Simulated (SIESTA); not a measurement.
A self-consistent single point of InP (R3m, 2 atoms in the cell) with SIESTA.

Level of theory: SIESTA with LDA PW92, numerical atomic orbitals DZP, PseudoDojo LDA standard norm-conserving potentials (rewritten from UPF to PSML).

```
CELL_PARAMETERS angstrom
      0.00000     2.92619     2.92619
      2.92619     0.00000     2.92619
      2.92619     2.92619     0.00000
ATOMIC_POSITIONS crystal
  In 0.00493 0.00493 0.00493
  P  0.25000 0.25000 0.25000
```

Reference input (self-consistent single point, DFT, LDA PW92, numerical atomic orbitals DZP, PseudoDojo LDA standard norm-conserving potentials (rewritten from UPF to PSML)): XC.functional = LDA; XC.authors = PW92; potentials = PseudoDojo LDA standard; PAO.BasisSize = DZP; PAO.EnergyShift = 0.01 Ry; MeshCutoff = 350 Ry; kgrid.MonkhorstPack = 7 7 7; OccupationFunction = FD; ElectronicTemperature = 20 meV; MaxSCFIterations = 150; SCF.Mixer.Method = Pulay; SCF.Mixer.Weight = 0.1. This run's input differs from it in these lines:

```diff
@@ -28,5 +28,5 @@
 %block kgrid.MonkhorstPack
-    7   0   0  0.0
-    0   7   0  0.0
-    0   0   7  0.0
+    8   0   0  0.0
+    0   8   0  0.0
+    0   0   8  0.0
 %endblock kgrid.MonkhorstPack
```

Output (repeated stretches shortened):

```
        iscf     Eharris(eV)        E_KS(eV)     FreeEng(eV)     dDmax    Ef(eV) dHmax(eV)
   scf:    1    -1989.923949    -1990.820731    -1990.820731  1.631098 -3.960273  4.570812
   scf:    2    -1991.245098    -1991.039907    -1991.039907  0.026144 -4.074718  3.741526
   scf:    3    -1991.555548    -1991.389702    -1991.389702  0.097677 -4.000552  0.611034
   scf:    4    -1991.402609    -1991.399134    -1991.399134  0.045719 -4.162655  0.406337
   scf:    5    -1991.401794    -1991.401417    -1991.401417  0.021914 -4.114355  0.169468
   scf:    6    -1991.402265    -1991.401894    -1991.401894  0.006740 -4.124340  0.024367
   scf:    7    -1991.401846    -1991.401880    -1991.401880  0.002396 -4.130668  0.038324
   scf:    8    -1991.401916    -1991.401903    -1991.401903  0.001681 -4.122750  0.005785
   scf:    9    -1991.401904    -1991.401904    -1991.401904  0.000195 -4.126164  0.000154
   scf:   10    -1991.401904    -1991.401904    -1991.401904  0.000003 -4.126159  0.000139
SCF Convergence by DM+H criterion
max |DM_out - DM_in|         :     0.0000030588
max |H_out - H_in|      (eV) :     0.0001394935
SCF cycle converged after 10 iterations

Using DM_out to compute the final energy and forces

siesta: E_KS(eV) =            -1991.4019

siesta: E_KS - E_eggbox =     -1991.4019

siesta: Atomic forces (eV/Ang):
     1   -0.257402   -0.257402   -0.257402
     2    0.257996    0.257996    0.257996
   Tot    0.000594    0.000594    0.000594
   Max    0.257996
   Res    0.257699    sqrt( Sum f_i^2 / 3N )
   Max    0.257996    constrained

Stress tensor Voigt[x,y,z,yz,xz,xy] (kbar):       13.92       13.92       13.92       -8.02       -8.02       -8.02
(Free)E + p*V (eV/cell)    -1991.8372
Target enthalpy (eV/cell)    -1991.4019

siesta: Program's energy decomposition (eV):
siesta: FreeEng =     -1991.401904

   [... lines left out ...]
siesta: Cell volume =         50.111775 Ang**3
siesta:         -13.91711507        -25.73396603  kBar
   [... lines left out ...]
               3s      3s      3py     3pz     3px     3py     3pz     3px
               3Pdxy   3Pdyz   3Pdz2   3Pdxz   3Pdx2-y2
   2  4.734   1.281   0.207   0.646   0.646   0.646   0.379   0.379   0.379
              0.043   0.043   0.022   0.043   0.022

mulliken: Qtot =       18.000

Mulliken Atomic Populations:
Atom #   charge [q] valence [e]  Species
     1    -0.266365   13.266365  In
     2     0.266365    4.733635  P
 Total    -0.000000
```

The run converged in 10 iterations. Against the reference run the free energy goes down by 1.7 meV/atom, the pressure stays at -1.39 GPa, the largest force stays at 0.447 eV/Å and the gap on the mesh hardly changes (0.662 to 0.663 eV).

The starting cell has typed, rounded lattice constants, without a prior relaxation at this level. Its lattice was rescaled by up to half a per cent. One atom was moved a little off its site on purpose. Values carry the incompleteness of an atom-centred basis.
